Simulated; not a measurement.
Take Mo in the bcc (W type) structure (space group Im-3m, No. 229; a = 3.1611 Å; relaxed with 0.1 eV smearing) as the base. Axes: x, y, z lie along the cube axes.

Calculations: PBE, scalar-relativistic without spin-orbit coupling.

Now apply this change: a pure shear with ε_xy = ε_yx = 0.0114; the atoms relax in the strained cell.

Task: Predict the stress tensor and what it implies for the stiffness.

Result: Stress of the strained cell less that of the base (GPa, compression positive):
```
    0.1    -2.3     0.0
   -2.3     0.1     0.0
    0.0     0.0     0.1
```

Then −Δσ/γ with γ = 2ε = 0.0228 gives relaxed-ion elastic constants: C66 ≈ 99 GPa.

Stability against distortions was not tested. The final runs are not spin-polarised.
